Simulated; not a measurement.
A structure of (Pb,Sn)(Se,Te) alloy cell Pb3Sn5Se5Te3 (rock salt start) off equilibrium:

```xyz
32
Lattice="-6.2433 6.2420 6.2416 6.2440 -6.2415 6.2417 6.2433 6.2415 -6.2411" Properties=species:S:1:pos:R:3 pbc="T T T"
Pb     6.1313     3.0007    -3.1428
Pb     6.1028     0.0909     0.0024
Sn     6.3460    -3.1317     3.2343
Pb     2.9931     6.1020    -2.9765
Sn     0.1293     0.0059    -0.1341
Sn     3.1055     3.1187    -0.1061
Sn     3.2476     0.0001     3.1242
Pb     6.2176     3.1427     3.1426
Pb     3.1402    -2.9768     6.2107
Sn    -0.0011     6.2433     0.0028
Pb     0.0266     3.2495     2.9952
Sn     3.1320     6.2452     2.9818
Sn    -0.0034    -0.1019     6.3767
Sn     3.2457     2.9834     6.3581
Sn    -3.1406     6.3728     3.1180
Sn    -3.2535     3.1210     6.2679
Se     3.1377     0.0531     6.2479
Te    -3.1471     3.1984     3.1831
Se     3.1069     6.2382     0.0542
Te     0.0053     3.0664     6.3275
Te     3.1483     3.1179     3.0875
Se     0.0066     0.0342     9.3616
Se     0.0019     9.3450     0.0005
Se     3.0847     0.0066    -0.0047
Se    -0.0051     6.2614     3.0658
Te     3.1701    -3.1238     3.0510
Te     9.4136    -0.0511    -0.0524
Se     0.0621     3.1352    -0.0549
Se     3.0918     3.0629    -3.1112
Te     0.0569    -0.0331     3.1215
Se     6.1838     3.1566    -0.0010
Se     6.1907    -0.0299     3.1751
```

Calculation: PBE (plane waves to 420 eV, PAW). Spin–orbit coupling is left out. Its k-point mesh 3×3×3, Fermi–Dirac width 0.01 eV.

**Question.** What forces act on the atoms (eV/Å, in the order given), and what is the pressure?

**Answer.** 
```json
[
 {"atom": "Pb1", "Fx": "0.199", "Fy": "0.244", "Fz": "0.075"},
 {"atom": "Pb2", "Fx": "0.268", "Fy": "-0.120", "Fz": "0.001"},
 {"atom": "Sn3", "Fx": "-0.180", "Fy": "0.025", "Fz": "-0.197"},
 {"atom": "Pb4", "Fx": "0.225", "Fy": "0.287", "Fz": "-0.278"},
 {"atom": "Sn5", "Fx": "-0.254", "Fy": "0.007", "Fz": "0.253"},
 {"atom": "Sn6", "Fx": "0.052", "Fy": "-0.005", "Fz": "0.219"},
 {"atom": "Sn7", "Fx": "-0.226", "Fy": "0.008", "Fz": "-0.005"},
 {"atom": "Pb8", "Fx": "0.168", "Fy": "-0.050", "Fz": "-0.063"},
 {"atom": "Pb9", "Fx": "-0.059", "Fy": "-0.276", "Fz": "0.133"},
 {"atom": "Sn10", "Fx": "-0.009", "Fy": "0.017", "Fz": "0.004"},
 {"atom": "Pb11", "Fx": "-0.143", "Fy": "-0.226", "Fz": "0.189"},
 {"atom": "Sn12", "Fx": "-0.035", "Fy": "-0.011", "Fz": "0.261"},
 {"atom": "Sn13", "Fx": "-0.009", "Fy": "0.130", "Fz": "-0.250"},
 {"atom": "Sn14", "Fx": "-0.222", "Fy": "0.265", "Fz": "-0.182"},
 {"atom": "Sn15", "Fx": "0.017", "Fy": "-0.312", "Fz": "-0.001"},
 {"atom": "Sn16", "Fx": "0.179", "Fy": "-0.007", "Fz": "-0.161"},
 {"atom": "Se17", "Fx": "0.031", "Fy": "-0.055", "Fz": "0.022"},
 {"atom": "Te18", "Fx": "0.162", "Fy": "-0.104", "Fz": "-0.152"},
 {"atom": "Se19", "Fx": "-0.002", "Fy": "-0.029", "Fz": "-0.065"},
 {"atom": "Te20", "Fx": "0.012", "Fy": "0.049", "Fz": "-0.174"},
 {"atom": "Te21", "Fx": "-0.179", "Fy": "-0.010", "Fz": "0.065"},
 {"atom": "Se22", "Fx": "0.044", "Fy": "0.031", "Fz": "0.006"},
 {"atom": "Se23", "Fx": "0.029", "Fy": "-0.032", "Fz": "-0.001"},
 {"atom": "Se24", "Fx": "0.007", "Fy": "0.046", "Fz": "-0.031"},
 {"atom": "Se25", "Fx": "-0.003", "Fy": "-0.074", "Fz": "-0.014"},
 {"atom": "Te26", "Fx": "-0.005", "Fy": "0.008", "Fz": "0.207"},
 {"atom": "Te27", "Fx": "-0.036", "Fy": "0.078", "Fz": "0.076"},
 {"atom": "Se28", "Fx": "-0.015", "Fy": "-0.001", "Fz": "0.065"},
 {"atom": "Se29", "Fx": "-0.034", "Fy": "0.050", "Fz": "-0.031"},
 {"atom": "Te30", "Fx": "-0.072", "Fy": "0.118", "Fz": "0.009"},
 {"atom": "Se31", "Fx": "0.024", "Fy": "-0.020", "Fz": "0.001"},
 {"atom": "Se32", "Fx": "0.064", "Fy": "-0.030", "Fz": "0.017"}
]
```

Pressure: 0.52 GPa.
